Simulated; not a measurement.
## PBE against r2SCAN: NiSi2, 3 layers

The parent structure is NiSi₂ (space group Fm-3m, No. 225; a = 5.4445 Å; non-magnetic). Axes: x, y, z lie along the cube axes.

(Cell as relaxed with PBE.)

Levels (PAW): PBE (420 eV, no spin-orbit coupling); r2SCAN (500 eV, no spin-orbit coupling).

Each level relaxes its own structure.

```
base                      PBE    r2SCAN
-------------------  --------  --------
volume per atom      13.45 Å³  13.03 Å³
lattice parameter a   5.445 Å   5.387 Å
band gap                 zero      zero
```

The change: a free-standing slab of 3 layers (9 atoms, 3 a layer) is cut normal to [111], with 15 Å of vacuum and the in-plane cell held at bulk.

| quantity | PBE | r2SCAN |
|---|---|---|
| excess energy per area of both faces (slab less bulk energy over the cell's area: twice a surface energy) (uncertain by up to 0.1 J/m²) | 2.0 J/m² | 2.2 J/m² |
| shortest interatomic distance | 2.317 Å | 2.289 Å |
| band gap | zero | zero |

PBE's excess energy per area of both faces lies 0.2 J/m² below r2SCAN's; PBE's shortest interatomic distance lies 0.028 Å above r2SCAN's (1.2 %); the two agree on the band gap. Neither level is exact; r2SCAN is the comparison here, not a measurement.

Slab and bulk use different k-meshes, which limits the precision of the excess energy. Stability against distortions was not tested. Seeded moments were not kept for the base. All final runs are without spin polarisation.
